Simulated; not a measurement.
Start from HfO₂ (space group Pca2_1, No. 29).

```xyz
12
Lattice="5.2472 0.0000 0.0000 0.0000 5.0306 0.0000 0.0000 0.0000 5.0598" Properties=species:S:1:pos:R:3 pbc="T T T"
Hf     0.1703     1.3432     1.2577
Hf     5.0768     3.6874     3.7877
Hf     2.7939     3.6874     1.2577
Hf     2.4533     1.3432     3.7877
O      1.9260     0.3521     0.5510
O      3.3212     4.6785     3.0809
O      4.5496     4.6785     0.5510
O      0.6976     0.3521     3.0809
O      1.2179     2.7109     5.0524
O      4.0293     2.3197     2.5225
O      3.8415     2.3197     5.0524
O      1.4057     2.7109     2.5225
```

Calculations: plane-wave PAW DFT at the r2SCAN level (unnamed code 500 eV), scalar-relativistic without spin-orbit coupling, earlier PAW set.

Base values:

The gap character is indirect, Γ → k = (0.200, 0.400, 0.400) in the run's primitive reciprocal basis and the band gap is 4.97 eV. The conduction-band minimum is the lowest point sampled, a point of the Γ-centred 5×5×5 mesh; the true minimum may lie between mesh points.

It is then changed as follows: cell and atoms relaxed at a pressure of 0.7 GPa.

### Question
Predict the new gap character and band gap.

### Answer
The gap character stays indirect, Γ → k = (0.200, 0.400, 0.400) in the run's primitive reciprocal basis; the band gap stays essentially unchanged (4.98 eV, from 4.97 eV before).

With Hf present, leaving out spin-orbit coupling can change the band edges. Load acts through the strain it causes; cell and atoms are relaxed under it. Stability against distortions was not tested. This is not the structure that HfO2 has at room temperature and ambient pressure.
